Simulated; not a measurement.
Response to strain in Cs2AgBiBr6

Base system: Cs2AgBiBr6 (space group Fm-3m, No. 225; a = 10.996 Å). Axes: x, y, z lie along the cube axes.

Strains are applied to the cell and any free atomic positions relax.

Level of theory: LDA, PAW, cutoff 420 eV, no spin-orbit coupling.

Notes on the quantities. energy relative to the base: free energy F.

| uniaxial strain ε_zz (%) | energy relative to the base (meV/atom) |
|---|---|
| 0 | 0.0 |
| 0.75 | 0.3 |
| 1.5 | 1.3 |
| 2.25 | ? |
| 3 | 4.8 |

### Question
Fit ΔE = Aε² + Bε³ (ε in %) to the rows shown and predict the withheld row.

### Answer
Least squares on the printed values gives A = 0.611 and B = -0.026 meV/atom (largest residual 0.0 meV/atom); this predicts 2.8 meV/atom, and the run gives 2.8 meV/atom, in agreement.

Stability against distortions was not tested.
